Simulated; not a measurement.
**ZrZn2: pressure series**

Consider ZrZn2 in the cubic Laves (MgCu2 type) structure (space group Fd-3m, No. 227).

```
CELL_PARAMETERS angstrom
      0.00000     3.63972     3.63972
      3.63972     0.00000     3.63972
      3.63972     3.63972     0.00000
ATOMIC_POSITIONS crystal
  Zr 0.25000 0.25000 0.25000
  Zr 0.00000 0.00000 0.00000
  Zn 0.62500 0.12500 0.62500
  Zn 0.62500 0.62500 0.62500
  Zn 0.12500 0.62500 0.62500
  Zn 0.62500 0.62500 0.12500
```

Cell and atoms are relaxed at each pressure.

Method: plane-wave PAW DFT at the PBEsol level (unnamed code 420 eV), no spin-orbit coupling.

Notes on the quantities. enthalpy: H = E + PV relative to the base's energy.

```
variant                enthalpy  lattice parameter a
----------------  -------------  -------------------
base                          –          13.756 bohr
pressure −2 GPa   -0.20 eV/atom          13.838 bohr
pressure −1 GPa   -0.10 eV/atom                    …
pressure 0.3 GPa  +0.03 eV/atom          13.745 bohr
pressure 0.7 GPa  +0.07 eV/atom          13.730 bohr
pressure 1.5 GPa  +0.15 eV/atom          13.700 bohr
pressure 3 GPa    +0.30 eV/atom          13.646 bohr
pressure 5 GPa    +0.49 eV/atom          13.579 bohr
pressure 7.5 GPa  +0.73 eV/atom          13.501 bohr
pressure 10 GPa   +0.97 eV/atom          13.428 bohr
```

Task: What belongs in the blanks?

Result: 
- pressure −1 GPa, lattice parameter a: 13.796 bohr

Load acts through the strain it causes; cell and atoms are relaxed under it. Stability against distortions was not tested. Competing high-pressure phases were not computed. All runs are without spin polarisation, so they describe the non-magnetic state; ZrZn2 is a weak itinerant ferromagnet at low temperature.
